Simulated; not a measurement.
A hop of interstitial Cu between equivalent sites in beta Ga2O3 with all lengths changed by +1 %, charge state +1

Defect migration in beta Ga2O3 with all lengths changed by +1 %: interstitial Cu, charge state +1. Computed with PBE, PAW (plane waves to 420 eV).

120-site cell at the strained lattice (strain from the relaxed PBE one, atoms relaxed), the Γ point alone, smearing 0.01 eV, spin-restricted, no finite-size correction. Static, classical nuclei. The charge state is imposed; whether it is stable for some Fermi level was not computed. Sites that were not tried may lie lower.

Barriers: single points on a 2×2×2 k-point mesh shifted by half a step at the bands' geometries (they differ from the bands' own by up to 0.06 eV, and are uncertain by about as much).

```json
[
 {"Route": "Cu moves alone to another site", "Start site over the lowest site run (eV)": "0.00", "Hop (Å)": "1.56", "Forward barrier (eV)": "0.25", "Backward barrier (eV)": "0.25", "Neighbours at the start": "2 O at 1.82 Å", "Neighbours at the saddle": "O at 1.86, O at 2.03, O at 2.04 Å", "Saddle order": "not checked, on a symmetry element", "Forward, on the band's own sampling (eV)": "0.31"}
]
```

Paths come from climbing-image nudged elastic band runs.  A band can be held on a symmetry element, so unchecked saddle points there may be too high.
